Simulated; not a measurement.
Cell A: BaTiO3 (cubic perovskite, Pm-3m), 5 atoms in the cell; spin state with r2SCAN: run without spin, k-point mesh 8×8×8 on the run's own vectors.
Space group Pm-3m (No. 221); a = b = c = 3.994 Å, α = β = γ = 90.00°

```json
[
 {"atom": "Ba", "site": "1b", "symmetry": "m-3m", "x": "0.5000", "y": "0.5000", "z": "0.5000"},
 {"atom": "Ti", "site": "1a", "symmetry": "m-3m", "x": "0.0000", "y": "0.0000", "z": "0.0000"},
 {"atom": "O", "site": "3d", "symmetry": "4/mm.m", "x": "0.0000", "y": "0.0000", "z": "0.5000"}
]
```

Cell B: BaTiO3 (P4mm), 5 atoms in the cell; spin state with r2SCAN: run without spin, k-point mesh 8×8×8 on the run's own vectors.
BaTiO3 is modelled in the tetragonal space group P4mm (No. 99), Pearson symbol tP5. Conventional cell: a = b = 3.9721 Å, c = 4.1129 Å, α = β = γ = 90.00°. Ba on 1b has 12 O at 2.794–2.925 Å (cuboctahedral). Ti on 1a is surrounded by 1 O at 1.821 Å and 4 O at 1.993 Å and 1 O at 2.291 Å (octahedral). O1 on 2c has 2 Ti at 1.993 Å and 4 Ba at 2.794–2.925 Å (octahedral). O2 on 1a is surrounded by 1 Ti at 1.821 Å and 1 Ti at 2.291 Å and 4 Ba at 2.813 Å (octahedral). (Neighbours: up to the widest gap in distance over summed covalent radii, below 1.35, at either atom; cation-cation and far metal-metal contacts left out.)

Cell C: BaTiO3 (Amm2), 5 atoms in the cell; spin state with r2SCAN: run without spin, k-point mesh 8×8×8 on the run's own vectors.
```yaml
crystal:
  lattice:
    - [-3.96359, 0.00000, 0.00000]
    - [0.00000, 2.85778, 2.87398]
    - [0.00000, 2.85778, -2.87398]
  atoms:
    - { symbol: Ba, position: [0.00000, 0.00499, 0.99501] }
    - { symbol: Ti, position: [0.50000, 0.52053, 0.47947] }
    - { symbol: O, position: [0.50000, 0.97675, 0.50934] }
    - { symbol: O, position: [0.50000, 0.49066, 0.02325] }
    - { symbol: O, position: [0.00000, 0.48696, 0.51304] }
```

Cell D: BaTiO3 (R3m), 5 atoms in the cell; spin state with r2SCAN: run without spin, k-point mesh 8×8×8 on the run's own vectors.
Space group R3m, hexagonal axes (No. 160); a = b = 5.680 Å, c = 6.995 Å, α = β = 90.00°, γ = 120.00°

```
atom  site  symmetry       x       y       z
----  ----  --------  ------  ------  ------
Ba      3a        3m  0.0000  0.0000  0.9987
Ti      3a        3m  0.0000  0.0000  0.4853
O       9b        .m  0.0064  0.5032  0.0150
```
(The calculation used a cell of 5 atoms; values per cell refer to that cell.)

Plane-wave PAW calculations with the program, its default PAW set, cutoff 500 eV. The structures are at rest with r2SCAN. Neutral cells; Fermi-Dirac smearing of at most 0.05 eV in the solids, energies taken to zero width. No structure search was made; lower ones may exist. The runs are scalar-relativistic, without spin-orbit coupling. A dispersion term ran beside these levels; it doesn't touch the electrons. Gaps are highest filled to lowest empty Kohn-Sham level on the run's k-point mesh, states of defects and surfaces included; edges off the mesh make the true gap smaller, and under 0.08 eV counts as none.

Task: Put the candidates in order of band gap (eV), lowest first, for r2SCAN.

Result: A (2.17 (indirect)), B (2.23 (indirect)), C (2.66 (indirect)), D (2.87 (indirect))
